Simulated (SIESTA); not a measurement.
```
CELL_PARAMETERS angstrom
      2.75963     0.00000     0.00000
     -1.37982     2.38991     0.00000
      0.00000     0.00000     4.47568
ATOMIC_POSITIONS crystal
  Ir 0.66667 0.33333 0.78351
  Ir 0.33333 0.66667 0.25000
```

Level of theory: LDA PW92, numerical atomic orbitals DZP, PseudoDojo LDA standard norm-conserving potentials (rewritten from UPF to PSML) (SIESTA 5.4.2).

The set-up and first iterations of a SIESTA log for Ir (a distorted hcp cell, P-3m1, 2 atoms; iridium's stable phase is fcc). The atoms are relaxed by FIRE in a fixed cell, for at most 40 steps, to forces below 0.001 eV/Å:

```
reinit: Reading from file input.fdf

reinit: System Name: Ir
reinit: System Label: siesta

coor:   Atomic-coordinates input format  =     Cartesian coordinates
coor:                                          (in units of alat)

siesta: Atomic coordinates (Bohr) and species
siesta:      2.60748   1.50543   6.62681  1        1
siesta:     -0.00000   3.01086   2.11445  1        2

siesta: System type = bulk

initatomlists: Number of atoms, orbitals, and projectors:      2    38    64

siesta: ******************** Simulation parameters ****************************
redata: Spin configuration                          = none
redata: Time-Reversal Symmetry                      = T
redata: Number of Atomic Species                    =        1
redata: Mesh Cutoff                                 =   300.0000 Ry
redata: Net charge of the system                    =     0.0000 |e|
redata: Min. number of SCF Iter                     =        0
   [... lines left out ...]
diag: Parallel block-size                           = 39
diag: Parallel distribution                         =     1 x     1
diag: Used triangular part                          = Lower
diag: Absolute tolerance                            =  0.100E-15
diag: Orthogonalization factor                      =  0.100E-05
diag: Memory factor                                 =  1.0000

superc: Internal auxiliary supercell:     5 x     5 x     5  =     125
superc: Number of atoms, orbitals, and projectors:    250   4750   8000

                        Begin FIRE opt. move =      0

superc: Internal auxiliary supercell:     5 x     5 x     5  =     125
superc: Number of atoms, orbitals, and projectors:    250   4750   8000

outcell: Unit cell vectors (Ang):
        2.759634    0.000000    0.000000
       -1.379817    2.389913    0.000000
        0.000000    0.000000    4.475677

outcell: Cell vector modules (Ang)   :    2.759634    2.759634    4.475677
outcell: Cell angles (23,13,12) (deg):     90.0000     90.0000    120.0000
outcell: Cell volume (Ang**3)        :     29.5184
new_DM -- step:     1
Initializing Density Matrix...

Attempting to read DM from file... Failed...
DM filled with atomic data:

InitMesh: MESH = 30 x 30 x 48 = 43200
InitMesh: Mesh cutoff (required, used) =   300.000   317.883 Ry

stepf: Methfessel-Paxton step function
       Using Hermite-Gauss polynomials of order  0
        iscf     Eharris(eV)        E_KS(eV)     FreeEng(eV)     dDmax    Ef(eV) dHmax(eV)
   scf:    1    -6260.640936    -6251.009465    -6251.021850  2.549723 -0.110733  8.594476
   scf:    2    -6255.821147    -6253.636181    -6253.648774  0.581190 -1.088494  4.434356
   scf:    3    -6254.987340    -6254.535071    -6254.547306  0.537164 -2.112308  0.155903
   scf:    4    -6254.543254    -6254.540361    -6254.552384  0.009084 -2.122305  0.077194
   scf:    5    -6254.540665    -6254.540568    -6254.552578  0.011107 -2.139006  0.037425
   scf:    6    -6254.540881    -6254.540763    -6254.552751  0.005077 -2.127097  0.005224
```

Q: How does the run end?

A: The relaxation ended unconverged: at its limit of 40 steps the largest force was still 0.0028 eV/Å, above the threshold of 0.001 eV/Å. The forces on the two atoms don't cancel: their sum is still 0.0017 eV/Å. This is an error of the real-space mesh (the egg-box effect), and it is larger than the threshold. The run gives no final result for the task that was set. The log goes on:

```
   scf:    7    -6254.540764    -6254.540764    -6254.552751  0.000431 -2.126665  0.005074
   scf:    8    -6254.540762    -6254.540764    -6254.552752  0.000556 -2.127905  0.001130
   scf:    9    -6254.540763    -6254.540763    -6254.552752  0.000044 -2.128052  0.000765
SCF Convergence by DM+H criterion
max |DM_out - DM_in|         :     0.0000439027
max |H_out - H_in|      (eV) :     0.0007648336
SCF cycle converged after 9 iterations

Using DM_out to compute the final energy and forces

siesta: E_KS(eV) =            -6254.5408

siesta: E_KS - E_eggbox =     -6254.5408

siesta: Atomic forces (eV/Ang):
     1   -0.000012    0.000007   -2.307365
     2    0.000014   -0.000008    2.303228
   Tot    0.000002   -0.000001   -0.004137
   Max    2.307365
   Res    1.330964    sqrt( Sum f_i^2 / 3N )
   Max    2.307365    constrained

Stress tensor Voigt[x,y,z,yz,xz,xy] (kbar):      139.96      139.96      146.97        0.00       -0.00       -0.00
(Free)E + p*V (eV/cell)    -6257.1744
Target enthalpy (eV/cell)    -6254.5528
FIRE: No of elements:      6
   [... lines left out ...]

                        Begin FIRE opt. move =     40

superc: Internal auxiliary supercell:     5 x     5 x     5  =     125
   [... lines left out ...]
outcell: Cell volume (Ang**3)        :     29.5184
        iscf     Eharris(eV)        E_KS(eV)     FreeEng(eV)     dDmax    Ef(eV) dHmax(eV)
   [... lines left out ...]
siesta: FreeEng =     -6254.716902
   [... lines left out ...]

siesta: Stress tensor (static) (eV/Ang**3):
siesta:     0.107323    0.000000    0.000000
siesta:     0.000000    0.107323    0.000000
siesta:    -0.000000    0.000000    0.137052

siesta: Cell volume =         29.518366 Ang**3

siesta: Pressure (static):
siesta:                Solid            Molecule  Units
siesta:          -0.00127683         -0.00127629  Ry/Bohr**3
siesta:          -0.11723276         -0.11718385  eV/Ang**3
siesta:        -187.82758885       -187.74923405  kBar
```

The starting cell comes from a database of computed structures (which also holds hypothetical and non-ambient phases and stackings), without a prior relaxation at this level. Its lattice was rescaled by up to half a per cent. For this run, on top of that: one atom moved by 0.15 angstrom. Values carry the incompleteness of an atom-centred basis.

The run was DFT, LDA PW92, numerical atomic orbitals DZP, PseudoDojo LDA standard norm-conserving potentials (rewritten from UPF to PSML). Main settings of its input:

| key | value |
|---|---|
| XC.functional | LDA |
| XC.authors | PW92 |
| potentials | PseudoDojo LDA standard |
| PAO.BasisSize | DZP |
| PAO.EnergyShift | 0.005 Ry |
| MeshCutoff | 300 Ry |
| kgrid.MonkhorstPack | 6 6 4 |
| OccupationFunction | MP |
| OccupationMPOrder | 0 |
| ElectronicTemperature | 0.1 eV |
| MaxSCFIterations | 150 |
| SCF.Mixer.Method | Broyden |
